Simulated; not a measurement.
```yaml
crystal:
  lattice:
    - [-0.02523, 8.20272, 8.20015]
    - [8.20897, -0.02888, 8.20380]
    - [8.20600, 8.20341, -0.02591]
  atoms:
    - { symbol: Ga, position: [0.00032, 0.99709, 0.99849] }
    - { symbol: Si, position: [0.00347, 0.00195, 0.32982] }
    - { symbol: Si, position: [0.00185, 0.00143, 0.66328] }
    - { symbol: Si, position: [0.00365, 0.32973, 0.00408] }
    - { symbol: Si, position: [0.00094, 0.33433, 0.33158] }
    - { symbol: Si, position: [0.99909, 0.33304, 0.66574] }
    - { symbol: Ga, position: [0.00112, 0.66293, 0.00109] }
    - { symbol: Si, position: [0.00172, 0.66435, 0.33024] }
    - { symbol: Si, position: [0.00224, 0.66728, 0.66808] }
    - { symbol: Si, position: [0.33068, 0.00287, 0.00500] }
    - { symbol: Si, position: [0.33651, 0.00070, 0.33074] }
    - { symbol: Ga, position: [0.33085, 0.00003, 0.66674] }
    - { symbol: Si, position: [0.33219, 0.33335, 0.00045] }
    - { symbol: Ga, position: [0.33345, 0.33483, 0.32950] }
    - { symbol: Si, position: [0.33516, 0.33487, 0.66852] }
    - { symbol: Si, position: [0.33332, 0.66243, 0.00178] }
    - { symbol: Si, position: [0.33651, 0.66515, 0.33302] }
    - { symbol: Si, position: [0.33315, 0.66483, 0.66737] }
    - { symbol: Ga, position: [0.66300, 0.99874, 0.00073] }
    - { symbol: Si, position: [0.66250, 0.00350, 0.32628] }
    - { symbol: Si, position: [0.66610, 0.00355, 0.66998] }
    - { symbol: Si, position: [0.66343, 0.33414, 0.00019] }
    - { symbol: Si, position: [0.66433, 0.33613, 0.33418] }
    - { symbol: Si, position: [0.66560, 0.33330, 0.66648] }
    - { symbol: Si, position: [0.66513, 0.66652, 0.00520] }
    - { symbol: Si, position: [0.66529, 0.66538, 0.33041] }
    - { symbol: Si, position: [0.66427, 0.66533, 0.66836] }
    - { symbol: P, position: [0.08227, 0.08412, 0.08328] }
    - { symbol: Si, position: [0.08427, 0.08687, 0.41790] }
    - { symbol: Si, position: [0.08107, 0.08780, 0.74584] }
    - { symbol: Si, position: [0.08611, 0.41421, 0.08426] }
    - { symbol: Si, position: [0.07853, 0.41645, 0.42030] }
    - { symbol: Si, position: [0.08316, 0.41337, 0.75185] }
    - { symbol: Si, position: [0.08572, 0.74783, 0.08369] }
    - { symbol: Si, position: [0.08020, 0.74925, 0.41673] }
    - { symbol: Si, position: [0.08326, 0.75388, 0.75010] }
    - { symbol: Si, position: [0.41436, 0.08757, 0.08380] }
    - { symbol: P, position: [0.42027, 0.07880, 0.41540] }
    - { symbol: Si, position: [0.41384, 0.08563, 0.75140] }
    - { symbol: Si, position: [0.41801, 0.41674, 0.07964] }
    - { symbol: Si, position: [0.41581, 0.41371, 0.42124] }
    - { symbol: Si, position: [0.41581, 0.41688, 0.75228] }
    - { symbol: Si, position: [0.41376, 0.75110, 0.08129] }
    - { symbol: Si, position: [0.41627, 0.75125, 0.41968] }
    - { symbol: Si, position: [0.41416, 0.74988, 0.75183] }
    - { symbol: Si, position: [0.75019, 0.08683, 0.08052] }
    - { symbol: P, position: [0.74816, 0.08120, 0.41694] }
    - { symbol: Si, position: [0.75625, 0.08374, 0.74749] }
    - { symbol: Si, position: [0.75190, 0.41303, 0.08118] }
    - { symbol: Si, position: [0.75323, 0.41412, 0.41904] }
    - { symbol: Si, position: [0.75358, 0.41440, 0.75023] }
    - { symbol: Si, position: [0.75232, 0.75052, 0.08252] }
    - { symbol: P, position: [0.75024, 0.75168, 0.41567] }
    - { symbol: P, position: [0.75134, 0.75143, 0.74855] }
```

The mixing enthalpy is taken against the end members in the zinc blende type, relaxed in the same cell and mesh.

These are PBE (plane waves to 420 eV, PAW) values and carry that method's errors. Spin–orbit coupling is left out; PBE gaps are too small against experiment. Its k-point mesh 2×2×2 shifted by 0.5, 0.5, 0.5, Fermi–Dirac width 0.01 eV.

Question: Give the composition and order of this alloy cell, and its volume, bond lengths, mixing enthalpy and gap.

Answer: A 54-atom cell of (Ga,Si)(P,Si) started in the zinc blende structure, site fractions Ga 0.185, Si 0.815, P 0.185, Si 0.815, short-range order -0.02 in the first shell of the mixed sites (0 is random, a negative value favours unlike neighbours), space group P1 at the end.
* **volume per atom**: 20.55 Å³
* **Si–Si bonds**: 2.366 Å on average, from 2.330 to 2.434 (71)
* **Ga–Si bonds**: 2.384 Å on average, from 2.360 to 2.422 (17)
* **P–Si bonds**: 2.385 Å on average, from 2.302 to 2.438 (17)
* **Ga–P bonds**: 2.407 Å on average, from 2.388 to 2.433 (3)
* **mixing enthalpy per site of the first mixed sublattice**: 186 meV
* **departure of the mean lattice parameter from Vegard's line**: under 0.15 %, inside the noise of the relaxations
* **PBE gap over the mesh and listed points off it**: 0.06 eV
